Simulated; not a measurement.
Step by step: formation energy of the neutral V_Ca in CaB6 (Pm-3m)

Subject: the formation energy of the neutral V_Ca in CaB6 (Pm-3m). Reaction: 8 CaB6 (Pm-3m) → cell A + Ca (fcc).

A: a supercell of 56 sites of CaB6 (Pm-3m) with one empty Ca site amid 24 B; spin state with PBE: run without spin.

The program with PAW potentials; structures come from PBE relaxations, nuclei static, no net charge. The program runs with its default PAW set. Larger cells are relaxed from a start prepared with the learned potential CHGNet, on a coarser mesh till forces fall under 0.03 eV/Å, which some starts already meet. A dispersion term (D3(BJ), or D4 for r2SCAN) was computed beside these levels and is taken off wherever the name lacks it. Mesh and cell size may move defect energies by 0.1 eV or more. The value holds for the reservoirs listed; other chemical potentials shift it. Cell A has symmetry Pm-3m and got no random move, so less symmetric positions, which may lie lower, weren't tried.

Total energies of the cells in eV, at zero smearing width. They compare only within one column; the weights balance every element.

```tsv
cell	atoms	weight	PBE
A: CaB6:V_Ca	55	+1	-20220.03829
Ca (fcc)	1	+1	-1816.86108
CaB6 (Pm-3m)	56	−1	-22041.68596
```

PBE: (-20220.03829) + (-1816.86108) − (-22041.68596) = 4.787 eV.

What follows from the PBE value: The value above is the Ca-rich limit, with Ca (fcc) as reservoir. The host forms with -0.41 eV/atom at this level, so before it gives way to its other element Δμ(Ca) can go down to -0.41 × 7 = -2.87 eV (other compounds may narrow the range). The defect releases 1 Ca, so the Ca-poor limit is 4.79 + 1 × (-2.87) = 1.92 eV.

With the reservoirs of the reaction as written, and without entropy terms or charged states, the share of sites that hold the defect in equilibrium is exp(−4.79 eV/k_BT) = 7.2×10^-25 at 1000 K.
